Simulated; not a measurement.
**What S → Te does to ZnS**

Start from ZnS in the zinc blende structure (space group F-43m, No. 216; a = 5.3569 Å).

Now apply this change: every S is replaced by Te; the structure is relaxed again.

Computed with DFT with PBEsol, PAW potentials and a 420 eV plane-wave cutoff, no spin-orbit coupling, earlier PAW set. Settings: 9×9×9 k-points, 0.05 eV Fermi–Dirac smearing, for the changed cell.

The volume per atom increases by 8.68 Å³ (19.22 Å³ → 27.90 Å³) and the density goes up by 1.53 g/cm³, from 4.21 g/cm³ to 5.74 g/cm³. The lattice parameter a increases by 0.709 Å, from 5.357 Å to 6.066 Å and the space group stays F-43m (No. 216). The shortest interatomic distance goes up by 0.307 Å, from 2.320 Å to 2.627 Å and the band gap falls by 0.85 eV (2.08 eV → 1.23 eV). The gap character stays direct at Γ and the width of the top valence band drops by 0.15 eV to 2.71 eV. The electron mass changes from 0.17 mₑ (at Γ) to 0.083 mₑ (at Γ) and the hole mass (degenerate bands, along [100]) goes from 0.18, 0.66, 0.66 mₑ (at Γ) to 0.083, 0.43, 0.43 mₑ (at Γ).

Final structure:

```
CELL_PARAMETERS angstrom
      0.00000     3.03294     3.03294
      3.03294     0.00000     3.03294
      3.03294     3.03294     0.00000
ATOMIC_POSITIONS crystal
  Te 0.75000 0.75000 0.75000
  Zn 0.00000 0.00000 0.00000
```

Cost of the whole job for the changed cell (relaxation, final SCF and bands): around 50 core-seconds (rough).

With Te present, leaving out spin-orbit coupling can change the band edges. Masses are band curvatures over ±0.01 Å⁻¹ around the edge. Whether these cells are dynamically stable was not tested.
